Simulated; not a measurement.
Consider ZnS in the wurtzite structure (space group P6_3mc, No. 186).

```xyz
4
Lattice="3.8451 0.0000 0.0000 -1.9226 3.3300 0.0000 0.0000 0.0000 6.3057" Properties=species:S:1:pos:R:3 pbc="T T T"
Zn     1.9226     1.1100     6.3047
Zn     0.0000     2.2200     3.1519
S      1.9226     1.1100     3.9432
S      0.0000     2.2200     0.7904
```

Cartesian axes are those of the cell as printed.

The values are results of an electronic-structure code, PBE, PAW, cutoff 420 eV, scalar-relativistic without spin-orbit coupling, not measurements.

Before the change:

| Item | Value |
|---|---|
| Electron mass | 0.16 mₑ along c, 0.18 mₑ across (at Γ) |
| Valence-band top at Γ | 0.00, 0.00, -0.07 eV |

It is then changed as follows: the cell is stretched by 3.33 % along y with no lateral relaxation, atoms relaxed at fixed cell.

What does the calculation give for the electron mass, hole mass, stress and valence-band top at Γ after the change?

The electron mass becomes 0.17 mₑ along x, 0.16 mₑ along y, 0.16 mₑ along z (at Γ) (base: 0.16 mₑ along c, 0.18 mₑ across (at Γ)); the hole mass is 0.17 mₑ along x, 1.9 mₑ along y, 1.8 mₑ along z (at Γ); the stress (xx, yy, zz, yz, xz, xy; compression positive) amounts to (-1.49, -3.62, -1.17, 0.00, 0.00, 0.00) GPa; the valence-band top at Γ (three highest levels, from the VBM) becomes 0.00, -0.07, -0.13 eV (base: 0.00, 0.00, -0.07 eV).

The levels and masses belong to the bands next to the band gap. The cells carry an imposed strain or load. Masses are band curvatures over ±0.01 Å⁻¹ around the edge. No phonon test of stability was made.
